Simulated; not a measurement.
wurtzite GaP, (0001) cell, strained to GaAs (GaP held in this type, which need not be the stable form; held in plane at the lattice of GaAs): strain +4.33 and +4.33 % in plane, -1.32 % along the normal after relaxing.

```xyz
4
Lattice="4.0496 0.0000 0.0000 -2.0248 3.5070 0.0000 0.0000 0.0000 6.3113" Properties=species:S:1:pos:R:3 pbc="T T T"
Ga     0.0000     2.3380    -0.0143
P      0.0000     2.3380     2.3874
Ga     2.0248     1.1690     3.1413
P      2.0248     1.1690     5.5430
```

Levels used, each named beside its values: PBE (plane waves to 420 eV, PAW); HSE06 (plane waves to 420 eV, PAW); HSE06 with spin-orbit coupling (plane waves to 420 eV, PAW). Geometries and values that name no level are of the first. Values not marked SOC have no spin–orbit coupling; PBE gaps are too small against experiment. Its k-point mesh 6×6×3, Fermi–Dirac width 0.01 eV. HSE06 ran on meshes of its own (6×6×3); its edges and gaps are taken over the mesh and over extra points off it, mostly where PBE has its edges.

All levels ran on one geometry.

| level | mesh | gap (eV) | valence edge over the mean potential (eV) | conduction edge (eV) |
|---|---|---|---|---|
| HSE06 | 6×6×3 | 1.23 | 2.45 | 3.68 |
| HSE06+SOC | 6×6×3 | 1.22 | 2.46 | 3.68 |
